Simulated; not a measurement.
Here is the system:

```xyz
2
Lattice="0.0316 2.8581 2.8581 2.8581 0.0316 2.8581 2.8581 2.8581 0.0316" Properties=species:S:1:pos:R:3 pbc="T T T"
Ga     0.0039     0.0039     0.0039
As     1.4331     1.4331     1.4331
```

All values below come from r2SCAN with spin-orbit coupling, rigid bands (plane waves, PAW). Condition of this run: uniaxial stress along [111] of -2 GPa (compression positive) (the target of the relaxation). Geometry: cell and atoms relaxed with r2SCAN, then loaded as said.

Problem. What conductivity effective mass do dilute holes have at 300 K, taken from the conductivity averaged over directions?

Solution. 0.33 mₑ.

Problem. What conductivity effective mass do dilute electrons have at 300 K, averaged in the same way?

Solution. 0.054 mₑ.

Problem. And the band gap?

Solution. 0.73 eV at this level; semilocal functionals usually fall short of the measured gap.

Rigid bands, one relaxation time for all states, no polarons.
